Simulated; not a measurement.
Al (fcc), Σ3 (112) [1-10] symmetric tilt. One Si atom replaces one Al atom in a bicrystal of 24 atoms (one solute to 20 Å² of one boundary, a high coverage); atoms relaxed, cell held. Energies count from the site farthest from both boundaries, which lies only 5.0 Å away; negative means that the solute is drawn to the site. The cell is neutral. k-points: Γ-centred 5×11×2 mesh; occupations: Fermi-Dirac, 0.10 eV; spin polarisation not allowed. No spin-orbit coupling.

Sites tried, by distance from the nearest boundary plane (Å): 0.11, 0.98, 1.08, 1.52.

Question: Does Si segregate by PBE, and with what energy at each site?

Answer: 0.11 Å: -0.10 eV; 0.98 Å: -0.10 eV; 1.08 Å: 0.00 eV; 1.52 Å: -0.02 eV. The most favoured site tried binds it by 0.10 eV.
